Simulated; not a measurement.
Structure of partly ordered In8Ga8Zn8O32 on rock-salt TiN (001) (periodic cell): The frame is taken from a snapshot of dynamics held at 1035 K (mean kinetic temperature of the stretch 1029 K), run with the CHGNet potential and a short-range wall. O and N atoms were pushed apart under 1.9 Å during the dynamics, to hinder bonds among them. The film was packed at a set density and make-up, and crystal atoms are held in the hot stages. The stretch lasted under a few ps.

```yaml
crystal:
  lattice:
    - [8.49380, 0.00000, 0.00000]
    - [0.00000, 8.49380, 0.00000]
    - [0.00000, 0.00000, 18.79139]
  atoms:
    - { symbol: N, position: [0.24480, 0.01223, 0.01518] }
    - { symbol: N, position: [0.98379, 0.25412, 0.02003] }
    - { symbol: N, position: [0.23896, 0.46866, 0.01228] }
    - { symbol: N, position: [0.01036, 0.76774, 0.01304] }
    - { symbol: N, position: [0.75172, 0.00313, 0.01572] }
    - { symbol: N, position: [0.50784, 0.24070, 0.01423] }
    - { symbol: N, position: [0.74748, 0.50383, 0.02330] }
    - { symbol: N, position: [0.47898, 0.73504, 0.01956] }
    - { symbol: N, position: [0.26699, 0.23272, 0.13245] }
    - { symbol: N, position: [0.99944, 0.00421, 0.13050] }
    - { symbol: N, position: [0.23883, 0.75617, 0.12852] }
    - { symbol: N, position: [0.00426, 0.49293, 0.12137] }
    - { symbol: N, position: [0.74501, 0.25974, 0.13234] }
    - { symbol: N, position: [0.52994, 0.01032, 0.12809] }
    - { symbol: N, position: [0.74390, 0.75814, 0.12462] }
    - { symbol: N, position: [0.47138, 0.50226, 0.11968] }
    - { symbol: N, position: [0.25661, 0.00323, 0.23919] }
    - { symbol: N, position: [0.01096, 0.26877, 0.24741] }
    - { symbol: N, position: [0.23428, 0.53245, 0.23953] }
    - { symbol: N, position: [0.00557, 0.78013, 0.22793] }
    - { symbol: N, position: [0.77499, 0.02192, 0.23436] }
    - { symbol: N, position: [0.50635, 0.25903, 0.24610] }
    - { symbol: N, position: [0.74254, 0.51529, 0.23851] }
    - { symbol: N, position: [0.50743, 0.76280, 0.23712] }
    - { symbol: N, position: [0.25050, 0.28262, 0.35913] }
    - { symbol: N, position: [0.98814, 0.03417, 0.34831] }
    - { symbol: N, position: [0.26237, 0.75375, 0.33739] }
    - { symbol: N, position: [0.98520, 0.52458, 0.35038] }
    - { symbol: N, position: [0.74999, 0.26668, 0.34254] }
    - { symbol: N, position: [0.51801, 0.02653, 0.34363] }
    - { symbol: N, position: [0.76577, 0.78269, 0.34794] }
    - { symbol: N, position: [0.49159, 0.50977, 0.35260] }
    - { symbol: Ti, position: [0.01207, 0.00764, 0.99562] }
    - { symbol: Ti, position: [0.27597, 0.24813, 0.01385] }
    - { symbol: Ti, position: [0.99457, 0.50387, 0.01498] }
    - { symbol: Ti, position: [0.24674, 0.76379, 0.02125] }
    - { symbol: Ti, position: [0.49311, 0.00824, 0.01357] }
    - { symbol: Ti, position: [0.73349, 0.26507, 0.01338] }
    - { symbol: Ti, position: [0.48864, 0.50194, 0.99183] }
    - { symbol: Ti, position: [0.75412, 0.73557, 0.00818] }
    - { symbol: Ti, position: [0.99504, 0.25187, 0.12182] }
    - { symbol: Ti, position: [0.25373, 0.00684, 0.13150] }
    - { symbol: Ti, position: [0.98225, 0.76941, 0.12578] }
    - { symbol: Ti, position: [0.24486, 0.48867, 0.12975] }
    - { symbol: Ti, position: [0.49408, 0.27485, 0.13087] }
    - { symbol: Ti, position: [0.75655, 0.00121, 0.12183] }
    - { symbol: Ti, position: [0.50096, 0.73392, 0.12671] }
    - { symbol: Ti, position: [0.76209, 0.49435, 0.12840] }
    - { symbol: Ti, position: [0.99050, 0.02647, 0.23628] }
    - { symbol: Ti, position: [0.25348, 0.26760, 0.24792] }
    - { symbol: Ti, position: [0.00080, 0.49965, 0.24266] }
    - { symbol: Ti, position: [0.25820, 0.77200, 0.23056] }
    - { symbol: Ti, position: [0.50978, 0.01590, 0.23405] }
    - { symbol: Ti, position: [0.76456, 0.25429, 0.23320] }
    - { symbol: Ti, position: [0.49159, 0.52794, 0.23983] }
    - { symbol: Ti, position: [0.76794, 0.76529, 0.23774] }
    - { symbol: Ti, position: [0.00886, 0.27613, 0.36233] }
    - { symbol: Ti, position: [0.25078, 0.97945, 0.35720] }
    - { symbol: Ti, position: [0.00842, 0.80353, 0.37552] }
    - { symbol: Ti, position: [0.24399, 0.50986, 0.35411] }
    - { symbol: Ti, position: [0.52388, 0.25918, 0.35620] }
    - { symbol: Ti, position: [0.73814, 0.03031, 0.37257] }
    - { symbol: Ti, position: [0.50699, 0.73369, 0.34213] }
    - { symbol: Ti, position: [0.76242, 0.53896, 0.34547] }
    - { symbol: In, position: [0.89088, 0.06815, 0.72240] }
    - { symbol: In, position: [0.78424, 0.74892, 0.54753] }
    - { symbol: In, position: [0.11420, 0.35696, 0.70074] }
    - { symbol: In, position: [0.20626, 0.78596, 0.76068] }
    - { symbol: In, position: [0.15517, 0.06399, 0.63353] }
    - { symbol: In, position: [0.79837, 0.44162, 0.67543] }
    - { symbol: In, position: [0.18618, 0.67614, 0.56482] }
    - { symbol: In, position: [0.25282, 0.29832, 0.52317] }
    - { symbol: Ga, position: [0.74745, 0.02007, 0.90772] }
    - { symbol: Ga, position: [0.48779, 0.52430, 0.49170] }
    - { symbol: Ga, position: [0.26459, 0.01854, 0.88904] }
    - { symbol: Ga, position: [0.66266, 0.07670, 0.57352] }
    - { symbol: Ga, position: [0.82726, 0.39255, 0.51232] }
    - { symbol: Ga, position: [0.73747, 0.75962, 0.75243] }
    - { symbol: Ga, position: [0.48824, 0.08489, 0.74890] }
    - { symbol: Ga, position: [0.47318, 0.46624, 0.80107] }
    - { symbol: Zn, position: [0.40440, 0.89319, 0.49692] }
    - { symbol: Zn, position: [0.14241, 0.39697, 0.85650] }
    - { symbol: Zn, position: [0.80528, 0.37867, 0.84659] }
    - { symbol: Zn, position: [0.01379, 0.75788, 0.89064] }
    - { symbol: Zn, position: [0.97209, 0.05093, 0.49525] }
    - { symbol: Zn, position: [0.51161, 0.34412, 0.62604] }
    - { symbol: Zn, position: [0.46376, 0.75502, 0.86358] }
    - { symbol: Zn, position: [0.48523, 0.75216, 0.65474] }
    - { symbol: O, position: [0.99628, 0.30964, 0.46434] }
    - { symbol: O, position: [0.69379, 0.53334, 0.80517] }
    - { symbol: O, position: [0.69439, 0.97875, 0.76046] }
    - { symbol: O, position: [0.54707, 0.28425, 0.77370] }
    - { symbol: O, position: [0.50549, 0.73698, 0.44758] }
    - { symbol: O, position: [0.25030, 0.24106, 0.91296] }
    - { symbol: O, position: [0.24615, 0.79514, 0.89783] }
    - { symbol: O, position: [0.47088, 0.73702, 0.75017] }
    - { symbol: O, position: [0.00194, 0.51643, 0.90704] }
    - { symbol: O, position: [0.72178, 0.29607, 0.57936] }
    - { symbol: O, position: [0.30129, 0.04931, 0.79362] }
    - { symbol: O, position: [0.73886, 0.77200, 0.91221] }
    - { symbol: O, position: [0.52806, 0.10689, 0.64656] }
    - { symbol: O, position: [0.50127, 0.97093, 0.91166] }
    - { symbol: O, position: [0.99633, 0.01284, 0.90102] }
    - { symbol: O, position: [0.22695, 0.53669, 0.77541] }
    - { symbol: O, position: [0.24499, 0.52096, 0.46142] }
    - { symbol: O, position: [0.94414, 0.82211, 0.47852] }
    - { symbol: O, position: [0.94747, 0.53223, 0.56694] }
    - { symbol: O, position: [0.70625, 0.05305, 0.46882] }
    - { symbol: O, position: [0.48169, 0.30866, 0.46423] }
    - { symbol: O, position: [0.70041, 0.67056, 0.66121] }
    - { symbol: O, position: [0.74442, 0.55510, 0.45710] }
    - { symbol: O, position: [0.57765, 0.87832, 0.56905] }
    - { symbol: O, position: [0.43148, 0.54379, 0.89532] }
    - { symbol: O, position: [0.98970, 0.29362, 0.79857] }
    - { symbol: O, position: [0.74344, 0.25577, 0.91778] }
    - { symbol: O, position: [0.23691, 0.82083, 0.64887] }
    - { symbol: O, position: [0.86865, 0.99665, 0.59678] }
    - { symbol: O, position: [0.96354, 0.79954, 0.79503] }
    - { symbol: O, position: [0.22949, 0.98867, 0.45249] }
    - { symbol: O, position: [0.41351, 0.56347, 0.58911] }
```

Computed with PBE, scalar-relativistic without spin-orbit coupling (plane waves to 420 eV, PAW). Sampling: a 2×2×1 Γ-centred mesh; Fermi-Dirac width 0.1 eV; no spin polarisation.

What static pressure (without the ions' kinetic part) does the frame have on this sampling and cutoff?

5.80 GPa

Give the DFT forces beside those of the CHGNet potential, and the mean absolute difference of the components.


| atom | Fx | Fy | Fz | Fx CHGNet | Fy CHGNet | Fz CHGNet |
|---|---|---|---|---|---|---|
| N1 | 0.46 | -1.53 | -0.17 | 0.45 | -1.19 | 0.12 |
| N2 | 0.62 | -0.44 | 0.08 | 0.58 | -0.29 | -0.01 |
| N3 | 0.80 | 2.73 | 1.24 | 0.47 | 2.12 | 1.20 |
| N4 | -1.26 | -0.77 | 0.10 | -0.94 | -0.66 | -0.03 |
| N5 | 0.20 | 0.30 | -0.92 | 0.07 | 0.06 | -0.76 |
| N6 | -1.40 | 1.64 | 0.65 | -0.81 | 1.07 | 0.59 |
| N7 | -0.74 | -0.11 | -1.90 | -0.68 | 0.10 | -0.93 |
| N8 | 1.25 | 0.47 | -0.63 | 0.88 | 0.22 | -0.20 |
| N9 | -1.88 | 2.94 | -0.66 | -1.55 | 1.83 | -0.20 |
| N10 | 0.55 | 0.74 | -1.75 | 0.71 | 0.74 | -1.36 |
| N11 | 0.89 | -0.16 | -2.02 | 0.61 | -0.37 | -1.63 |
| N12 | -0.62 | 1.25 | 1.16 | -0.52 | 0.91 | 1.28 |
| N13 | 0.29 | -0.56 | -2.71 | 0.23 | -0.32 | -2.00 |
| N14 | -3.22 | -0.24 | -0.91 | -2.31 | -0.34 | -0.52 |
| N15 | 0.49 | -0.63 | -0.47 | 0.05 | -0.65 | -0.09 |
| N16 | 2.96 | 0.15 | 0.69 | 1.92 | 0.23 | 0.47 |
| N17 | 0.05 | 1.61 | 1.11 | 0.21 | 1.54 | 0.69 |
| N18 | -0.65 | -0.61 | -0.89 | -0.09 | -0.10 | -0.87 |
| N19 | 1.53 | -2.47 | 0.40 | 0.98 | -1.81 | -0.02 |
| N20 | -0.32 | -1.16 | 2.02 | -0.21 | -0.98 | 1.62 |
| N21 | -3.35 | -1.30 | 0.36 | -3.12 | -1.19 | 0.35 |
| N22 | -0.36 | 0.74 | -1.16 | -0.47 | 0.66 | -0.90 |
| N23 | 1.07 | 0.07 | 0.14 | 0.42 | 0.23 | -0.15 |
| N24 | 0.11 | 0.54 | -0.65 | 0.27 | 0.40 | -0.57 |
| N25 | -0.61 | -1.60 | -1.41 | -0.39 | -1.32 | -1.49 |
| N26 | 1.38 | -1.14 | 1.29 | 0.96 | -0.82 | 0.73 |
| N27 | -1.29 | 0.83 | 2.18 | -0.93 | 0.76 | 1.35 |
| N28 | 1.98 | 0.09 | -0.14 | 1.29 | 0.37 | -0.26 |
| N29 | 0.35 | 0.13 | 1.68 | 0.46 | 0.38 | 0.96 |
| N30 | -1.12 | -1.01 | 0.77 | -1.18 | -1.01 | 0.26 |
| N31 | -0.26 | -0.38 | -0.57 | -0.09 | -0.16 | -0.65 |
| N32 | 1.02 | -0.06 | -1.59 | 0.50 | -0.15 | -1.61 |
| Ti33 | -0.41 | 0.94 | 2.86 | -0.57 | 0.57 | 2.16 |
| Ti34 | -1.87 | 0.34 | -0.64 | -1.26 | 0.21 | -0.53 |
| Ti35 | 1.13 | -1.03 | -2.57 | 0.69 | -0.35 | -2.12 |
| Ti36 | 0.15 | -0.60 | -0.48 | 0.05 | -0.34 | -0.60 |
| Ti37 | 0.85 | -1.54 | 1.29 | 0.56 | -0.97 | 0.43 |
| Ti38 | 1.64 | 0.03 | 1.46 | 1.12 | -0.15 | 1.15 |
| Ti39 | -0.98 | 0.38 | 0.52 | -0.50 | 0.24 | 0.59 |
| Ti40 | -0.97 | 0.91 | 0.35 | -0.34 | 0.71 | -0.03 |
| Ti41 | 0.76 | -0.20 | 0.77 | 0.61 | -0.36 | 0.38 |
| Ti42 | 0.28 | -0.30 | -0.91 | -0.01 | -0.53 | -0.59 |
| Ti43 | 1.47 | -0.94 | -0.50 | 0.99 | -0.78 | -0.73 |
| Ti44 | -1.37 | 0.26 | -0.38 | -0.80 | 0.36 | -0.44 |
| Ti45 | 1.25 | -1.39 | 0.60 | 1.08 | -1.16 | 0.19 |
| Ti46 | -0.10 | 0.69 | 0.37 | 0.17 | 0.36 | -0.28 |
| Ti47 | 0.20 | 1.33 | -0.15 | 0.04 | 1.04 | -0.48 |
| Ti48 | -0.71 | 1.91 | 1.07 | -0.62 | 1.13 | 0.26 |
| Ti49 | 2.94 | -0.56 | 1.29 | 2.57 | -0.45 | 1.15 |
| Ti50 | 0.11 | -0.69 | -0.87 | 0.32 | -0.43 | 0.04 |
| Ti51 | -0.38 | 1.23 | -1.39 | -0.27 | 1.09 | -0.53 |
| Ti52 | -0.76 | -0.84 | 1.18 | -0.69 | -0.48 | 0.97 |
| Ti53 | 0.23 | -0.59 | 1.00 | 0.05 | -0.07 | 0.67 |
| Ti54 | -0.84 | 1.46 | 2.71 | -0.64 | 0.97 | 2.06 |
| Ti55 | 0.11 | -2.78 | -0.67 | 0.20 | -1.80 | -0.19 |
| Ti56 | -1.05 | 0.42 | -0.16 | -0.39 | 0.25 | 0.24 |
| Ti57 | -0.65 | -0.60 | -0.61 | -0.12 | -0.27 | -0.14 |
| Ti58 | 1.18 | 3.09 | -1.86 | 0.88 | 1.70 | -1.54 |
| Ti59 | -2.40 | -2.12 | 0.53 | -1.44 | -1.20 | 0.13 |
| Ti60 | -0.02 | 1.59 | 0.82 | 0.01 | 0.49 | 1.13 |
| Ti61 | -1.83 | 1.68 | 0.38 | -1.21 | 0.93 | 0.85 |
| Ti62 | 0.91 | -1.28 | 0.35 | 0.63 | -0.52 | 0.16 |
| Ti63 | -0.35 | 2.90 | 2.81 | -0.02 | 1.69 | 2.27 |
| Ti64 | -0.48 | -0.93 | 1.57 | -0.57 | -0.47 | 1.41 |
| In65 | 2.23 | 1.31 | 0.05 | 1.96 | 0.77 | -0.44 |
| In66 | -0.31 | -1.04 | 0.54 | -0.06 | -0.78 | 0.47 |
| In67 | 0.66 | 0.81 | 0.49 | 0.34 | 0.67 | 0.29 |
| In68 | -0.25 | -0.30 | -0.09 | -0.25 | -0.32 | -0.01 |
| In69 | 0.39 | -0.04 | -0.76 | 0.06 | 0.11 | -0.48 |
| In70 | 0.98 | -0.07 | 0.70 | 0.56 | -0.10 | 0.33 |
| In71 | -1.79 | -1.34 | -2.03 | -1.18 | -1.29 | -1.40 |
| In72 | -0.82 | -0.74 | -0.87 | -0.19 | -0.14 | -0.45 |
| Ga73 | -0.77 | -0.68 | -0.32 | -0.35 | -0.59 | -0.07 |
| Ga74 | 0.02 | 1.53 | -2.38 | -0.01 | 0.86 | -1.71 |
| Ga75 | 0.38 | 1.73 | 0.70 | 0.09 | 1.11 | 0.98 |
| Ga76 | 1.81 | -0.11 | -1.19 | 1.18 | 0.08 | -1.04 |
| Ga77 | 1.63 | 1.68 | -2.25 | 1.13 | 1.12 | -1.87 |
| Ga78 | 0.30 | -1.77 | 1.91 | 0.46 | -1.26 | 1.50 |
| Ga79 | 1.02 | 0.16 | -0.63 | 0.96 | 0.28 | -0.79 |
| Ga80 | -0.80 | 2.06 | 0.33 | -0.42 | 1.74 | 0.30 |
| Zn81 | 0.08 | 0.38 | 0.59 | 0.08 | 0.59 | 0.49 |
| Zn82 | 1.11 | -0.25 | 0.22 | 1.36 | -0.06 | -0.07 |
| Zn83 | 1.99 | 0.71 | -0.68 | 1.62 | 0.52 | -0.75 |
| Zn84 | -0.96 | -1.70 | 0.86 | -0.68 | -1.30 | 0.96 |
| Zn85 | 0.11 | 0.08 | 0.20 | -0.01 | 0.08 | 0.03 |
| Zn86 | -1.37 | 0.00 | 0.51 | -0.92 | 0.16 | 0.57 |
| Zn87 | 1.29 | 0.73 | 0.47 | 1.16 | 0.59 | 0.10 |
| Zn88 | -0.70 | 0.36 | -2.81 | -0.54 | 0.31 | -2.84 |
| O89 | 0.07 | -2.53 | -0.08 | -0.02 | -1.66 | -0.19 |
| O90 | -0.87 | 2.94 | -1.95 | -0.95 | 2.97 | -1.59 |
| O91 | -2.21 | -0.73 | 1.54 | -1.94 | -0.97 | 0.92 |
| O92 | 0.14 | -1.30 | -0.74 | -0.06 | -1.24 | -0.28 |
| O93 | 0.03 | -1.22 | -0.09 | -0.14 | -0.90 | -0.31 |
| O94 | 0.45 | -1.16 | -0.29 | 0.42 | -1.09 | -0.02 |
| O95 | -0.48 | 0.83 | -0.25 | -0.43 | 0.63 | 0.13 |
| O96 | 0.08 | 0.20 | 3.44 | -0.14 | 0.29 | 3.42 |
| O97 | -1.36 | 1.26 | 1.89 | -1.39 | 1.32 | 1.89 |
| O98 | -1.20 | -0.74 | 0.63 | -0.83 | -0.70 | 0.63 |
| O99 | -0.54 | -1.31 | -1.55 | -0.46 | -1.03 | -1.23 |
| O100 | 0.25 | 0.95 | -0.70 | 0.23 | 0.66 | -0.05 |
| O101 | -2.18 | 1.56 | 2.05 | -1.58 | 1.16 | 1.60 |
| O102 | 0.38 | 0.67 | -0.66 | 0.04 | 0.70 | -0.39 |
| O103 | -0.58 | 0.11 | -0.44 | -0.26 | 0.17 | -0.48 |
| O104 | 1.26 | -1.17 | 0.04 | 0.80 | -0.95 | 0.01 |
| O105 | 0.58 | 0.53 | 0.49 | 0.38 | 0.59 | 0.48 |
| O106 | 2.53 | 0.33 | -2.72 | 1.67 | 0.18 | -1.93 |
| O107 | 0.14 | 1.54 | 1.44 | 0.20 | 1.08 | 1.31 |
| O108 | 0.85 | 0.43 | -0.55 | 0.63 | 0.45 | -0.24 |
| O109 | 0.64 | -0.07 | 0.33 | 0.40 | 0.06 | 0.21 |
| O110 | 1.67 | 0.29 | -0.22 | 1.58 | 0.23 | -0.15 |
| O111 | -1.28 | -1.11 | 0.99 | -0.83 | -0.81 | 0.48 |
| O112 | -1.43 | -1.47 | -0.09 | -1.28 | -1.41 | -0.08 |
| O113 | 1.09 | -1.45 | 0.42 | 0.68 | -1.31 | 0.02 |
| O114 | -0.66 | -1.11 | -0.90 | -0.42 | -0.94 | -1.27 |
| O115 | -0.75 | -2.50 | -0.79 | -0.81 | -2.25 | 0.22 |
| O116 | 0.17 | 0.81 | 1.24 | 0.27 | 0.35 | 0.69 |
| O117 | 0.23 | -0.21 | -0.25 | 0.20 | -0.26 | 0.22 |
| O118 | -1.00 | 0.11 | -2.64 | -0.94 | 0.01 | -2.47 |
| O119 | -0.31 | 0.32 | 0.98 | -0.22 | 0.27 | 1.00 |
| O120 | 1.13 | -1.17 | -0.14 | 0.47 | -0.46 | -0.06 |
(forces in eV/Å)
Mean absolute difference 0.302 eV/Å against an r.m.s. DFT component of 1.21 eV/Å.
